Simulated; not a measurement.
Ca, point defects

Consider a 12-atom supercell of Ca in the fcc (Cu type) structure (space group Fm-3m, No. 225) at its relaxed geometry.

```
CELL_PARAMETERS angstrom
      0.00000     5.56856     5.56856
      5.56856    -5.56856     5.56856
      5.56856     5.56856     0.00000
ATOMIC_POSITIONS crystal
  Ca 0.00000 0.00000 0.00000
  Ca 0.00000 0.00000 0.50000
  Ca 0.16667 0.33333 0.16667
  Ca 0.16667 0.33333 0.66667
  Ca 0.33333 0.66667 0.33333
  Ca 0.33333 0.66667 0.83333
  Ca 0.50000 0.00000 0.00000
  Ca 0.50000 0.00000 0.50000
  Ca 0.66667 0.33333 0.16667
  Ca 0.66667 0.33333 0.66667
  Ca 0.83333 0.66667 0.33333
  Ca 0.83333 0.66667 0.83333
```

One neutral defect a cell, atoms relaxed at fixed cell.

The values are results of r2SCAN/PAW, no spin-orbit coupling, earlier PAW set, not measurements.

```csv
change,pressure,largest displacement of a host atom from its site in the perfect cell
perfect supercell,0.0 GPa,–
K on a Ca site,0.6 GPa,0.06 Å
Sc on a Ca site,-0.9 GPa,0.09 Å
H interstitial (started 2.78 Å from the nearest host atom),-0.5 GPa,0.06 Å
Li interstitial (started 2.78 Å from the nearest host atom),1.2 GPa,0.18 Å
"H interstitial (started 2.41 Å from the nearest host atom), symmetric start",0.0 GPa,0.18 Å
```

The cell is small, so the values are those of an ordered compound at a high defect concentration; dilute-limit values will differ. Defects with a symmetric start kept the site's symmetry and may sit on a saddle; the others started slightly shaken. The final runs are not spin-polarised.
